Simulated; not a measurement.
A 32-atom cell of Cu vacancy + C interstitial in fcc Cu, charge 0, off equilibrium (a step of a relaxation). Computed with PBE, PAW (plane waves to 420 eV). 6×6×6 shifted k-points, no spin polarisation. The relaxation began from host sites. No random moves were made, so the site's symmetry is held. Other starts of this defect can end lower.

```
32
Lattice="7.260 0.000 0.000 0.000 7.260 0.000 0.000 0.000 7.260" Properties=species:S:1:pos:R:3 pbc="T T T"
Cu    -0.024     1.802     1.802
Cu     1.799     0.000     1.884
Cu     1.799     1.884     0.000
Cu    -0.033     0.000     3.630
Cu    -0.024     1.802     5.458
Cu     1.799     0.000     5.376
Cu     1.809     1.823     3.630
Cu    -0.033     3.630     0.000
Cu    -0.024     5.458     1.802
Cu     1.809     3.630     1.823
Cu     1.799     5.376     0.000
Cu     0.006     3.630     3.630
Cu    -0.024     5.458     5.458
Cu     1.809     3.630     5.436
Cu     1.809     5.436     3.630
Cu     3.637     0.000     0.000
Cu     3.655     1.829     1.829
Cu     5.445     0.000     1.790
Cu     5.445     1.790     0.000
Cu     3.631     0.000     3.630
Cu     3.655     1.829     5.431
Cu     5.445     0.000     5.470
Cu     5.456     1.807     3.630
Cu     3.631     3.630     0.000
Cu     3.655     5.431     1.829
Cu     5.456     3.630     1.807
Cu     5.445     5.470     0.000
Cu     3.633     3.630     3.630
Cu     3.655     5.431     5.431
Cu     5.456     3.630     5.453
Cu     5.456     5.453     3.630
C      1.448     0.000     0.000
```

Task: Which atoms (counted from 1) feel the largest forces, and how much energy is released by the end of this relaxation?

Result: 
```json
[
 {"atom": "C32", "Fx": "0.33", "Fy": "0.00", "Fz": "0.00", "size (eV/Å)": "0.33"},
 {"atom": "Cu16", "Fx": "-0.17", "Fy": "0.00", "Fz": "0.00", "size (eV/Å)": "0.17"},
 {"atom": "Cu6", "Fx": "-0.05", "Fy": "0.00", "Fz": "0.05", "size (eV/Å)": "0.07"},
 {"atom": "Cu2", "Fx": "-0.05", "Fy": "0.00", "Fz": "-0.05", "size (eV/Å)": "0.07"},
 {"atom": "Cu11", "Fx": "-0.05", "Fy": "0.05", "Fz": "0.00", "size (eV/Å)": "0.07"},
 {"atom": "Cu3", "Fx": "-0.05", "Fy": "-0.05", "Fz": "0.00", "size (eV/Å)": "0.07"}
]
```
Relaxation lowers the energy by 0.036 eV.
